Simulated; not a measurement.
**Do energy and pressure agree? Two volumes of Zr (P-3m1, 2 atoms in the cell)**

```
CELL_PARAMETERS angstrom
      1.62308    -2.81125     0.00000
      1.62308     2.81125     0.00000
      0.00000     0.00000     5.17575
ATOMIC_POSITIONS crystal
  Zr 0.33333 0.66667 0.25966
  Zr 0.66667 0.33333 0.75000
```

Method of the run: PBE (plane waves, PAW).

Settings: basis.ecutwfc = 1010 eV; kpoints.mp_grid.grid = 12 12 7; hamiltonian.xc = pbe; hamiltonian.pseudopotentials = {kind: paw} (the program's default PAW files); scf.occupations.method = gaussian; scf.occupations.width = 0.1 eV. This cutoff ends a ladder whose last two steps agree within 1 meV/atom.

The second cell is the first with its lattice scaled by 0.98, at the same fractional positions.

The starting cell has typed, rounded lattice constants, without a prior relaxation at this level. Its lattice was rescaled by up to half a per cent. One atom was moved a little off its site on purpose. The program's pressure includes its estimate of the finite-basis (Pulay) stress.

| cell | volume (Å³/atom) | pressure (GPa) | F less the first cell's (meV/atom) |
|---|---|---|---|
| first | 23.6163 | -0.76 | 0.00 |
| second | 22.2274 | 5.35 | ? |

Estimate the energy of the second cell from the pressures, and the bulk modulus between the two volumes.

With P = −dF/dV, the trapezoid gives ΔF ≈ −(P₁ + P₂)/2 · ΔV = −(2.295 GPa) · (-1.3889 Å³) = 19.89 meV/atom (1 eV/Å³ = 160.22 GPa). The modulus at fixed fractional positions is B = −ΔP/Δln V = 101 GPa, a mean over the interval. P(V) is curved, so the trapezoid lies high by about |ΔV|³·B·(1 + B′)/(12·V̄²) = 1.34 meV/atom for an assumed B′ = 4, which leaves 18.55 meV/atom. The runs gave 18.76 meV/atom, a miss of 0.21 meV/atom. Cases were kept where this miss is small, so the page shows the method and is no test of it.

Left out of this page: 15 runs of the series outside the window shown, repeating another row's setting, or not comparable.

Keys are those of the program.
